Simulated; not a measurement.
**Effect of biaxial strain −2.50 %, plane normal [111], relaxed out of plane on LiCl**

The reference is LiCl in the rock salt structure (space group Fm-3m, No. 225; a = 5.0642 Å). Axes: x, y, z lie along the cube axes.

It is then changed as follows: biaxial strain −2.50 %, plane normal [111], relaxed out of plane (Cartesian); in-plane vectors clamped, the third vector and the atoms free.

Method: PBEsol, no spin-orbit coupling. Settings: 11×11×11 k-points, 0.05 eV Fermi–Dirac smearing.

The volume per atom decreases by 0.599 Å³ (16.23 Å³ → 15.64 Å³) and the space group becomes R-3m (No. 166) (base: Fm-3m (No. 225)). The shortest interatomic distance falls by 0.058 bohr (4.785 bohr → 4.727 bohr) and the energy goes up by 5.3 meV/atom. The pressure (mean of the normal stresses, compression positive) goes from zero to 1.45 GPa and the band gap grows by 0.09 eV (6.35 eV → 6.44 eV). The gap character goes from direct at Γ to indirect, Γ → L and the smallest direct gap increases by 0.13 eV (6.35 eV → 6.48 eV). The valence-band top at Γ (three highest levels, from the VBM) amounts to 0.00, 0.00, -0.27 eV and the valley order (the lowest conduction-band minima on the path, energy above the VBM, named in the base's zone) goes from Γ 6.35 eV; L along ⟨111⟩ 6.58 eV; X along ⟨100⟩ 7.78 eV to L along [1-1-1] 6.44 eV; Γ 6.48 eV; L along [111] 6.73 eV; X along [010] 7.65 eV. The out-of-plane strain comes out as +1.31 % and the ratio −ε⊥/ε∥ amounts to 0.53. The mean in-plane stress (compression positive) is +2.2 GPa.

No phonon test of stability was made. Labels are those of the standard path for the cell's own space group.
